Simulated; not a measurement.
zinc blende GaAs, (001) cell, strained to InAs -2.0% (held in plane at the lattice of InAs strained by -2 %): strain +5.60 and +5.60 % in plane, -4.91 % along the normal after relaxing.

```
CELL_PARAMETERS angstrom
      4.29019     0.00000     0.00000
      0.00000     4.29019     0.00000
      0.00000     0.00000     5.46345
ATOMIC_POSITIONS crystal
  Ga 0.00000 0.00000 0.00000
  As 0.50000 0.00000 0.25000
  Ga 0.50000 0.50000 0.50000
  As 0.00000 0.50000 0.75000
```

Methods: PBE (plane waves to 420 eV, PAW); r2SCAN (plane waves to 500 eV, PAW); PBE with spin-orbit coupling (plane waves to 420 eV, PAW); HSE06 (plane waves to 420 eV, PAW); HSE06 with spin-orbit coupling (plane waves to 420 eV, PAW). Geometries and values that name no level are of the first. Values not marked SOC have no spin–orbit coupling; PBE gaps are too small against experiment. Its k-point mesh 7×7×6, Fermi–Dirac width 0.01 eV. HSE06 ran on meshes of its own (5×5×4, 4×4×3); its edges and gaps are taken over the mesh and over extra points off it, mostly where PBE has its edges.

All levels ran on one geometry.

```json
[
 {"level": "PBE", "mesh": "7×7×6", "gap (eV)": "under 0.05", "valence edge over the mean potential (eV)": "–", "conduction edge (eV)": "–"},
 {"level": "r2SCAN", "mesh": "7×7×6", "gap (eV)": "under 0.05", "valence edge over the mean potential (eV)": "–", "conduction edge (eV)": "–"},
 {"level": "HSE06", "mesh": "5×5×4", "gap (eV)": "(withheld)", "valence edge over the mean potential (eV)": "(withheld)", "conduction edge (eV)": "(withheld)"},
 {"level": "PBE+SOC", "mesh": "7×7×6", "gap (eV)": "under 0.05", "valence edge over the mean potential (eV)": "–", "conduction edge (eV)": "–"},
 {"level": "HSE06+SOC", "mesh": "4×4×3", "gap (eV)": "(withheld)", "valence edge over the mean potential (eV)": "–", "conduction edge (eV)": "–"}
]
```

Some entries are withheld; supply them.


- HSE06, gap (eV): 0.10
- HSE06, valence edge over the mean potential (eV): 1.15
- HSE06, conduction edge (eV): 1.25
- HSE06+SOC, gap (eV): 0.07
